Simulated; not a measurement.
Output of an unnamed-code run (abridged):

```
WARN dft: RAYON_NUM_THREADS=1 ignored (pool sized by the plan → 1); use --threads N
Pseudopotentials: kind: paw
Pseudopotential: Mn, paw, valence charge 15
Pseudopotential: Tl, paw, valence charge 13
Pseudopotential: Cl, paw, valence charge 7
Crystal: 5 atoms, lattice volume = 128.323 Å³
Basis set: ecut = 420 eV, 2517 PW (Γ), exchange–correlation on 72×72×72 points (8 copies of the dense FFT grid, shifted against one another)
Bands: 32, of which v1, the nominal top of the filled ones, is band 25 counted from 1 (24 counted from 0)
Symmetry: 8 space group operations
Space group: P4mm (ITA 99), of the structure as read, at distance tolerance 5.0e-5 Å
Magnetic group: BNS 99.163 (UNI 823), of the structure as read, at distance tolerance 5.0e-5 Å
k-points: 18 of 125 (time reversal used)
PAW frozen core: Mn, regenerated for the run's functional, and the local potential with it
PAW frozen core: Tl, regenerated for the run's functional, and the local potential with it
PAW frozen core: Cl, regenerated for the run's functional, and the local potential with it
Initial density: superposition of atomic densities (chi_scale 0.1, normalization cell, long waves kept (reshape's long-wave potential 0.03 eV rms))
Starting moments: Σ|m| = 4 μB on 1 of 5 sites
Initial wavefunctions: pseudopotential atomic-orbital guess
Eigensolver: davidson
Functional: x = pbesol(κ = 0.804, μ = 0.12345679012345678), c = pbesol(β = 0.046)
SCF iter   1: F=—  HF=-18353.768906 eV  |F-HF|=—  |Δ(HF+E_count)|=         —  Δρ=7.21e-2 (↑7.21e-2 ↓3.21e-2)  dr2=1.45e1  dr2_m=7.61e-1  M=4.857 μB ∫|m|=4.857 μB  β_m=0.30  ethr=3.10e-3  ⟨swp⟩=7.0  Hψ=4710  notcnv=0
Mixer restart at iter 1: flushing history
all-band conjugate gradients solve this SCF's bands
preconditioner: auto → Kerker (q_TF=auto, 2.324 Å⁻¹)
spin=Collinear: Kerker preconditioning applied to the charge; magnetization (m = ρ↑ − ρ↓) channel mixes plain (no charge-response kernel on spin).
SCF iter   2: F=—  HF=-18352.419595 eV  |F-HF|=—  |Δ(HF+E_count)|=    1.35e0  Δρ=3.79e-2 (↑3.79e-2 ↓1.58e-2)  dr2=3.04e0  dr2_m=5.40e-1  M=5.000 μB ∫|m|=5.000 μB  β_m=0.41  ethr=3.10e-3  ⟨swp⟩=2.9  Hψ=2694  notcnv=0  defer=44
preconditioner: auto → Resta (q_TF=auto, 2.324 Å⁻¹)
spin=Collinear: Resta preconditioning applied to the charge; magnetization (m = ρ↑ − ρ↓) channel mixes plain (no charge-response kernel on spin).
SCF iter   3: F=—  HF=-18351.752969 eV  |F-HF|=—  |Δ(HF+E_count)|=   6.67e-1  Δρ=1.18e-2 (↑1.18e-2 ↓7.80e-3)  dr2=3.80e-1  dr2_m=7.11e-2  M=5.000 μB ∫|m|=5.000 μB  β_m=0.53  ethr=3.10e-3  ⟨swp⟩=2.9  Hψ=2387  notcnv=0  defer=45
SCF iter   4: F=—  HF=-18351.607697 eV  |F-HF|=—  |Δ(HF+E_count)|=   1.45e-1  Δρ=3.32e-3 (↑2.99e-3 ↓3.32e-3)  dr2=3.59e-2  dr2_m=8.03e-4  M=5.000 μB ∫|m|=5.000 μB  β_m=0.77  ethr=7.76e-4  ⟨swp⟩=2.9  Hψ=2337  notcnv=0  defer=45
SCF iter   5: F=—  HF=-18351.617205 eV  |F-HF|=—  |Δ(HF+E_count)|=   9.51e-3  Δρ=1.08e-3 (↑5.55e-4 ↓1.08e-3)  dr2=3.93e-3  dr2_m=1.47e-4  M=5.000 μB ∫|m|=5.000 μB  β_m=0.88  ethr=7.32e-5  ⟨swp⟩=3.4  Hψ=2332  notcnv=0  defer=48
SCF iter   6: F=—  HF=-18351.617224 eV  |F-HF|=—  |Δ(HF+E_count)|=   1.92e-5  Δρ=3.62e-4 (↑3.62e-4 ↓2.71e-4)  dr2=1.30e-4  dr2_m=9.81e-5  M=5.000 μB ∫|m|=5.000 μB  β_m=0.94  ethr=8.01e-6  ⟨swp⟩=2.7  Hψ=1970  notcnv=0  defer=48
SCF iter   7: F=—  HF=-18351.617292 eV  |F-HF|=—  |Δ(HF+E_count)|=   6.85e-5  Δρ=7.41e-5 (↑7.41e-5 ↓6.19e-5)  dr2=8.21e-6  dr2_m=3.47e-6  M=5.000 μB ∫|m|=5.000 μB  β_m=0.86  ethr=2.65e-7  ⟨swp⟩=2.3  Hψ=2010  notcnv=0  defer=48
SCF iter   8: F=—  HF=-18351.617296 eV  |F-HF|=—  |Δ(HF+E_count)|=   3.85e-6  Δρ=1.81e-5 (↑1.73e-5 ↓1.81e-5)  dr2=8.86e-7  dr2_m=2.10e-7  M=5.000 μB ∫|m|=5.000 μB  β_m=0.93  ethr=1.67e-8  ⟨swp⟩=2.0  Hψ=1904  notcnv=0  defer=48
SCF iter   9: F=-18351.617298 eV  HF=-18351.617298 eV  |F-HF|=2.73e-8  |Δ(HF+E_count)|=   1.82e-6  Δρ=7.84e-6 (↑4.12e-6 ↓7.84e-6)  dr2=8.66e-8  dr2_m=3.32e-8  M=5.000 μB ∫|m|=5.000 μB  ethr=2.04e-10  ⟨swp⟩=9.3  Hψ=5191  notcnv=0
SCF 1 converged in 9 iterations: F = -18351.617298 eV  dr2 = 8.66e-8
SCF converged after 9 iterations
Magnetization: 5.0000 μB (27.0000 up, 22.0000 down)
Absolute magnetization: 5.0000 μB (∫|ρ↑−ρ↓|, with the PAW one-centre terms)
Spin contamination: 0.0072 ħ² per cell (⟨S²⟩ above its minimum at these occupations)
Per-site moments (μB) at R_I (Å): [(4.329681560457228, 1.0196841523225502), (0.0026627504001274977, 1.4712195564782), (0.07449528214342528, 1.0405137622491738), (0.07449528214342345, 1.0405137622491738), (0.07331458433583167, 1.0196841523225502)]
Free energy (F): -18351.617298 eV
Harris-Foulkes:  -18351.617298 eV  (|F-HF|=2.73e-8)
Internal energy: -18351.617298 eV  (E = F + TS)
E sigma→0 (E₀):  -18351.617298 eV
Fermi energy:    6.056042 eV
--- Per-component energies (eV) ---
  E_band       = -458.411540
  E_kinetic    = 1109.663956
  E_local      = -4642.623347  (includes V_loc(G=0)·N_el)
  E_nonlocal   = 662.281664
  E_hartree    = 1813.918116
  E_xc         = -654.655341
  E_vxc        = -644.463303  (∫ρ·V_xc dr)
  E_paw        = -13218.711154  (= ΣΔE_a)
  E_vpaw       = -571.093568  (= ΣTr[D̂ρ^β])
  E_aug_tail   = 0.000304  (compensation charges beyond the density's cutoff)
  E_ewald      = -3421.934708
  E_core_change = 0.443212  (= ΣΔE_core)
  E_smearing   = -0.000000  (= −TS)
  E_closure    = -0.000000  (closes the sum)
  Σ components = -18351.617298   (vs F -18351.617298, Δ=0.00e0)
--- Forces (eV/Å), atoms counted from 1 ---
  atom   1  Mn     0.00000000     0.00000000    -0.07648151
  atom   2  Tl    -0.00000000     0.00000000     0.00879288
  atom   3  Cl     0.00000000     0.00000000    -0.00750075
  atom   4  Cl    -0.00000000     0.00000000    -0.00750075
  atom   5  Cl     0.00000000     0.00000000     0.08267187
  max |Σ_I F_I| component: 1.83e-5 eV/Å
--- Stress (GPa, compression-positive) ---
       -2.063332       0.000000      -0.000000
        0.000000      -2.063332       0.000000
       -0.000000       0.000000      -1.977135
  P = ⅓ Tr σ = -2.0346 GPa (-20.346 kbar)
  The stress holds the Pulay correction. Without it, at fixed plane waves, as pw.x and ABINIT print it: P = -2.0525 GPa
--- Band table (eV; the first three rows and the last of 36) ---
  k-point 0 ↑: bands = ["-75.8117", "-44.6892", "-44.6892", "-44.6890", "-10.1334", "-9.3416", "-9.3356", "-5.3706", "-5.3704", "-5.3686", "-5.3684", "-5.3684", "0.5560", "0.5595", "0.5595", "0.6128", "2.6387", "2.6387", "2.7094", "2.7569", [...]
  k-point 1 ↑: bands = ["-75.8117", "-44.6892", "-44.6892", "-44.6890", "-10.0626", "-9.3914", "-9.3315", "-5.3764", "-5.3726", "-5.3726", "-5.3683", "-5.3664", "0.0566", "0.6521", "0.6521", "0.7124", "2.1914", "2.1914", "2.6557", "2.7069", [...]
  k-point 2 ↑: bands = ["-75.8117", "-44.6892", "-44.6892", "-44.6891", "-9.9081", "-9.5121", "-9.3248", "-5.3859", "-5.3794", "-5.3794", "-5.3679", "-5.3598", "-0.1447", "0.1709", "0.8634", "0.8634", "1.7368", "1.7368", "2.6284", "2.7121", [...]
  k-point 17 ↓: bands = ["-70.9876", "-39.9467", "-39.9460", "-39.9460", "-9.4651", "-9.3888", "-9.3840", "-5.3613", "-5.3612", "-5.3582", "-5.3560", "-5.3559", "-0.4974", "0.2472", "1.1562", "1.1587", "1.6652", "1.6724", "1.7574", "3.4531", [...]
```

The structure:

```
CELL_PARAMETERS angstrom
      5.04392     0.00000     0.00000
      0.00000     5.04392     0.00000
      0.00000     0.00000     5.04392
ATOMIC_POSITIONS crystal
  Mn 0.50000 0.50000 0.50991
  Tl 0.00000 0.00000 0.00000
  Cl 0.00000 0.50000 0.50000
  Cl 0.50000 0.00000 0.50000
  Cl 0.50000 0.50000 0.00000
```
Moments meant for the start (each program seeds them in its own way; μB, in the order of the atoms Mn Tl Cl Cl Cl): 4.0 0.0 0.0 0.0 0.0.

Task: Reconstruct the input of this run.

Result: Other spellings and defaults could give the same log, and not every line can be read from it. The input that was run (DFT, PBEsol, plane waves, default PAW files made with PBE):

Unnamed-code input:
```yaml
# MnTlCl3
crystal:
  lattice:
    - [5.043924, 0.000000, 0.000000]
    - [0.000000, 5.043924, 0.000000]
    - [0.000000, 0.000000, 5.043924]
  atoms:
    - { symbol: Mn, position: [0.500000, 0.500000, 0.509913], spin: 4.0 }
    - { symbol: Tl, position: [0.000000, 0.000000, 0.000000] }
    - { symbol: Cl, position: [0.000000, 0.500000, 0.500000] }
    - { symbol: Cl, position: [0.500000, 0.000000, 0.500000] }
    - { symbol: Cl, position: [0.500000, 0.500000, 0.000000] }
basis:
  ecutwfc: 420.0 eV
kpoints:
  mp_grid: { grid: [5, 5, 5] }
hamiltonian:
  xc: pbesol
  pseudopotentials: { kind: paw }
magnetization:
  spin_polarized: true
scf:
  occupations: { method: fermi_dirac, width: 0.01 eV }
output:
  forces: true
  eigenvalues: true
  stress: true
```

The starting cell comes from a database of computed structures (which also holds hypothetical and non-ambient phases and stackings), without a prior relaxation at this level. Its lattice was rescaled by up to half a per cent. One atom was moved a little off its site on purpose. Spin-orbit coupling is off. With one magnetic atom in the cell only a parallel order is possible. The unnamed code's pressure includes its estimate of the finite-basis (Pulay) stress.

The unnamed code is a program for electronic structure.
